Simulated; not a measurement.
PtSe2, response to strain

The parent structure is PtSe2 in the CdI2 type structure (space group P-3m1, No. 164; a = 3.739 Å, c = 4.635 Å; layered; relaxed with 0.1 eV smearing). Axes: x lies along a and z along c of the hexagonal cell.

Strains are applied to the cell and any free atomic positions relax; under biaxial strain the out-of-plane vector relaxes too.

Method: DFT with PBEsol-D3(BJ), PAW potentials and a 420 eV plane-wave cutoff, no spin-orbit coupling.

```csv
"biaxial strain, plane normal [001], relaxed out of plane (%)",out-of-plane strain (%)
-3,4.10
-2.5,3.37
-2,2.66
-1.5,?
-1,1.30
-0.5,0.64
0,0.00
```

Task: Fit ε⊥ = −νε + γε² (strains in %) to the rows shown and predict the withheld row.

Result: Least squares on the printed values gives ν = 1.26 (the biaxial Poisson response) and γ = 0.035 (largest residual 0.00 %); this predicts 1.97 %, and the run gives 1.97 %, in agreement.

Whether these cells are dynamically stable was not tested. The final runs are not spin-polarised.
